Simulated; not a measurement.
Base system: TlBiS2 (space group R-3m, No. 166; a = 4.085 Å, c = 21.696 Å (hexagonal axes)). Axes: x lies along a and z along c of the hexagonal cell.

The values are results of an electronic-structure code, PBEsol, PAW, cutoff 420 eV, no spin-orbit coupling, not measurements.

Perturbation: uniaxial strain ε_zz = +1.20 %, all other strain components held at zero, atoms relaxed at fixed cell.

Problem. Predict the stress tensor and what it implies for the stiffness.

Solution. Stress of the strained cell less that of the base (GPa, compression positive):
```
  -0.39    0.00    0.00
   0.00   -0.39    0.00
   0.00    0.00   -0.73
```

Then −Δσ_ii/ε with ε = 0.0120 gives relaxed-ion elastic constants: C33 ≈ 61 GPa, C13 ≈ 33 GPa and C23 ≈ 33 GPa.

Whether these cells are dynamically stable was not tested.
